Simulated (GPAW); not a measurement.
# Several settings converged on MgO (I4mm, 2 atoms in the cell)

```
MgO
1.0
    0.00000     2.09869     2.09869
    2.09869     0.00000     2.09869
    2.09869     2.09869     0.00000
Mg O
1 1
Direct
  0.01191   0.01191   0.98809
  0.50000   0.50000   0.50000
```

Base method: PBE, GPAW PAW datasets PBE (gpaw-data 1.0.1) (plane waves; GPAW).

Base settings: mode = pw; ecut = 950 eV; xc = PBE; kpts = 5 5 5; mesh shift (steps) = 0 0 0; occupations.name = fermi-dirac; occupations.width = 0.02 eV; nbands = -8; convergence.density = 1e-05 e/electron; convergence.bands = -6.

**The setting conv density**

Moved along: convergence.energy, convergence.eigenstates.

The mesh stays at the base's, so the ladder's end is converged at best in this setting alone.

Only quantities that move along the ladder and can be compared are tabulated.

```tsv
convergence.density	largest difference of a force vector from the last step's (eV/Å)	gap on the mesh (eV)
0.01 e/electron	0.103	4.843
0.001 e/electron	0.003	4.868
0.0001 e/electron	0.002	4.868
1e-05 e/electron	0.001	4.868
1e-06 e/electron	0.000	4.868
1e-07 e/electron	0.000	4.868
```

Coarsest convergence.density that holds the forces within 0.005 eV/Å of the last step, with all finer ones: 0.001 e/electron; the step before is off by 0.10 eV/Å.

Coarsest convergence.density that holds the gap on the mesh within 0.01 eV of the last step, with all finer ones: 0.001 e/electron; the step before is off by 0.025 eV.

**The width of Fermi-Dirac smearing**

The mesh stays at the base's, so the ladder's end is converged at best in this setting alone.

Only quantities that move along the ladder and can be compared are tabulated.

```csv
occupations.width,free energy less the last step's (meV/atom)
1 eV,-27.64
0.5 eV,-0.45
0.2 eV,0.00
0.1 eV,0.00
```

Widest occupations.width that holds the free energy within 2 meV/atom of the last step, with all finer ones: 0.5 eV; the step before is off by 28 meV/atom.

On the base run: the starting cell has typed, rounded lattice constants, without a prior relaxation at this level. Its lattice was rescaled by up to half a per cent. One atom was moved a little off its site on purpose.
